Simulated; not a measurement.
Defect migration in InF3 (R-3c): F vacancy, charge state +1. The step: a nearby F atom hops onto the vacant site; the atom moves 2.76 Å along (0.18, 0.56, 0.00) of the unit cell; the moving atom starts with neighbours In at 2.07, In at 2.15 Å and ends with In at 2.07, In at 2.14 Å. DFT values are from the program (plane-wave PAW, 420 eV unless said) in a cell of 96 host sites, spin-restricted, static, with no finite-size correction. The charge state is imposed; whether it is stable for some Fermi level was not computed. Forms of the defect that were not tried may lie lower. For the PBE band: the saddle point's order was not checked.

| Level | Forward barrier (eV) | Cost of the band or of the saddle's single point |
|---|---|---|
| CHGNet universal potential (has no charge state), its own band | 0.50 | - |
| PBE, the Γ point alone, band relaxed | 0.53 | roughly 30 core-minutes |
| PBE, a 2×2×2 k-point mesh shifted by half a step along c, same geometries | 0.53 | very roughly 10 core-minutes |
| r2SCAN at 500 eV, the Γ point alone, same geometries | ? | roughly 4 core-minutes |

Q: Complete the blanks.

A: 
- r2SCAN at 500 eV, the Γ point alone, same geometries, Forward barrier (eV): 0.61

The program is a first-principles code.
